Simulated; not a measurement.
For WTe₂ (P6₃/mmc, No. 194, 6 atoms in the cell; start mp-1019322; a measured phase of this formula has another space group), LDA (PAW) gives:

```
Property              Result
------------------  --------
lattice constant a   3.476 Å
c axis length       13.826 Å
band gap             0.74 eV
```

**Question.** What does HSE06 (PAW) give for the same quantities?

**Answer.** 
- lattice constant a: 3.521 Å (goes up by 1.3 %)
- lattice parameter c: 15.200 Å (rises by 9.9 %)
- band gap: 1.41 eV (rises by 0.67 eV)

Changes are worked out from the printed values. This is a layered crystal held together along c by van der Waals forces. HSE06 was run without a dispersion correction and lacks most of that attraction, so its c is not a reliable layer spacing. LDA binds the layers too, but not through a true description of dispersion.

Unless a cell is named, each level is at its own relaxed cell (LDA 24.11, HSE06 27.19 Å³/atom).

Levels without +SOC leave out spin–orbit coupling, which shifts energies and cells of such heavy elements.

Spin–orbit coupling is included only where a level's name says +SOC; with heavier elements it mostly lowers gaps and can invert bands. Density-functional gaps are differences of (generalised) Kohn–Sham levels.

Caveats: the relaxation could not lower the start's symmetry, so the cell can be a saddle point above a distorted one (HSE06). The program's density-functional and Hartree–Fock values are scalar-relativistic unless marked +SOC, with PAW data made under PBE.

A start named mp-… is a Materials Project structure, which need not be a measured phase.
